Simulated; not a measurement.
## Ba under a change: biaxial strain −1.67 %, plane normal [111], relaxed out of plane

The parent structure is Ba in the bcc (W type) structure (space group Im-3m, No. 229; a = 5.024 Å; relaxed with 0.1 eV smearing). Axes: x, y, z lie along the cube axes.

Perturbation: compressive biaxial strain of 1.67 % in the plane normal to [111], as in epitaxy on a mismatched substrate; the out-of-plane cell vector and the atoms relax.

Computed with PBE (PAW, no SOC). Settings: 19×19×19 k-points, 0.1 eV Fermi–Dirac smearing.

```csv
quantity,base,changed,shift
volume per atom,63.41 Å³,61.51 Å³,-1.90 Å³
space group,Im-3m (No. 229),R-3m (No. 166),–
shortest interatomic distance,8.222 bohr,8.103 bohr,-0.119 bohr
energy relative to the base (free energy F),0 meV/atom,+2.7 meV/atom,+2.7 meV/atom
"pressure (mean of the normal stresses, compression positive)",0.0 GPa,0.3 GPa,+0.3 GPa
band gap,zero,zero,–
out-of-plane strain,–,+0.32 %,–
ratio −ε⊥/ε∥,–,0.19,–
mean in-plane stress (compression positive),–,+0.4 GPa,–
```

Whether these cells are dynamically stable was not tested.
